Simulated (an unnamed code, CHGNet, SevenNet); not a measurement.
How the lattice parameter a of TiRh (P4/mmm, No. 123) moves with the method

No measured value is used here.

```tsv
level (code)	value (Å)
CHGNet 0.3.0	2.989
CHGNet-r²SCAN	2.977
SevenNet-l3i5	2.958
PBE (unnamed code)	2.961
PBEsol (unnamed code)	2.921
r²SCAN (unnamed code)	2.945
```

The crystal itself was run without spin with r²SCAN; a magnetic state was not tried in these runs. Cutoffs differ between the levels. The unnamed code's density-functional and Hartree–Fock values are scalar-relativistic unless marked +SOC, with PAW data made under PBE.

Machine-learned potentials (CHGNet 0.3.0, CHGNet-r²SCAN, SevenNet-l3i5) are trained on DFT data: a solid inside that data is no test of them.

The unnamed code is a quantum-chemistry and plane-wave program.
